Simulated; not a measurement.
Consider ZnAu in the CsCl type structure (space group Pm-3m, No. 221; a = 3.187 Å).

Structures relaxed with the program, PBE, PAW, cutoff 420 eV, no spin-orbit coupling.

Base:

Simulated powder pattern, Cu Kα, λ = 1.54184 Å (kinematic, ideal powder, no thermal factors, no anomalous dispersion; the 10 strongest lines at most, above 2 %, up to 2θ = 90°):

```json
[
 {"2θ (°)": "28.00", "I/Imax (%)": "28", "hkl": "(100)"},
 {"2θ (°)": "40.01", "I/Imax (%)": "100", "hkl": "(110)"},
 {"2θ (°)": "49.54", "I/Imax (%)": "8.3", "hkl": "(111)"},
 {"2θ (°)": "57.87", "I/Imax (%)": "17", "hkl": "(200)"},
 {"2θ (°)": "65.49", "I/Imax (%)": "11", "hkl": "(210)"},
 {"2θ (°)": "72.68", "I/Imax (%)": "34", "hkl": "(211)"},
 {"2θ (°)": "86.35", "I/Imax (%)": "11", "hkl": "(220)"}
]
```

After one change:

Simulated powder pattern, Cu Kα, λ = 1.54184 Å (kinematic, ideal powder, no thermal factors, no anomalous dispersion; the 10 strongest lines at most, above 2 %, up to 2θ = 90°):

```
2θ (°)  I/Imax (%)
------  ----------
26.58           25
37.95          100
46.93          7.5
54.75           17
61.87           10
68.54           36
81.12           11
87.21          5.5
```

Task: Which change produced these results?
(A) Zn → Ge
(B) Au → Cu
(C) Au → P

Result: A, Zn → Ge. Its volume per atom is 18.86 Å³ against 16.18 Å³, and its space group is Pm-3m (No. 221).

Whether these cells are dynamically stable was not tested. As relaxed here, AuGe and ZnP are hypothetical phases, not in the database extracts checked. All final runs are without spin polarisation. An odd electron count without spin: AuGe, ZnAu, ZnP and ZnCu.
